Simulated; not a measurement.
The parent structure is SrVO₃ in the cubic perovskite structure (space group Pm-3m, No. 221; ferromagnetic).

```
SrVO3
1.0
    3.84172     0.00000     0.00000
    0.00000     3.84172     0.00000
    0.00000     0.00000     3.84172
Sr V O
1 1 3
Cartesian
  0.00000   0.00000   0.00000
  1.92086   1.92086   1.92086
  0.00000   1.92086   1.92086
  1.92086   1.92086   0.00000
  1.92086   0.00000   1.92086
```

Cartesian axes are those of the cell as printed.

Method: r2SCAN, PAW, cutoff 500 eV, no spin-orbit coupling, earlier PAW set.

For the base:

The pressure is 0.0 GPa and the band gap comes out as zero. The shortest interatomic distance is 1.921 Å and the magnetic state is ferromagnetic.

The change: a pure shear with ε_yz = ε_zy = 0.0374; the atoms relax in the strained cell.

**Question.** Predict the new pressure.

**Answer.** The pressure (mean of the normal stresses, compression positive) goes from zero to 0.6 GPa.

**Question.** Estimate the effect on the energy relative to the base.

**Answer.** The energy increases by 25 meV/atom.

**Question.** Estimate the effect on the band gap.

**Answer.** The band gap remains zero.

**Question.** What happens to the shortest interatomic distance?

**Answer.** The shortest interatomic distance stays 1.921 Å.

**Question.** What happens to the magnetic state?

**Answer.** The magnetic state remains ferromagnetic.

Real SrVO₃ is a paramagnetic metal without magnetic order; the ferromagnetic state is that of the r2SCAN runs, and other magnetic states were not compared. Without a gap, meshes like the base's 12×12×12 leave anisotropic stresses uncertain by several tenths of a GPa, and small strain energies with them. No phonon test of stability was made. No Hubbard U is applied, and correlation can decide whether such a compound is a metal.
